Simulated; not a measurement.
Start from an 8-atom supercell of Si in the diamond structure (space group Fd-3m, No. 227; a = 5.434 Å) at its relaxed geometry.

Method: DFT with PBEsol, PAW potentials and a 420 eV plane-wave cutoff, spin-orbit coupling left out.

One neutral defect a cell, atoms relaxed at fixed cell.

One change was made to it. Results:

| quantity | base | after |
|---|---|---|
| largest displacement of a host atom from its site in the perfect cell | – | 0.05 Å |
| pressure | 0.0 GPa | 0.7 GPa |

Question: What was done to the base?
A) Si vacancy, symmetric start
B) Mo on a Si site
C) H interstitial (started 2.35 Å from the nearest host atom)

Answer: C, H interstitial (started 2.35 Å from the nearest host atom). For comparison, the pressure in the other runs: Si vacancy, symmetric start gives -4.6 GPa; Mo on a Si site gives 2.3 GPa.

Other magnetic orders, which the real material may have, were not ruled out. The cell is small, so the values are those of an ordered compound at a high defect concentration; dilute-limit values will differ. A case with no gap was solved on a k-mesh chosen for an insulator, which is coarse for it. Defects with a symmetric start kept the site's symmetry and may sit on a saddle; the others started slightly shaken. Starting moments died away, wholly or in part, for H interstitial (started 2.35 Å from the nearest host atom) and Si vacancy; another magnetic solution may exist.
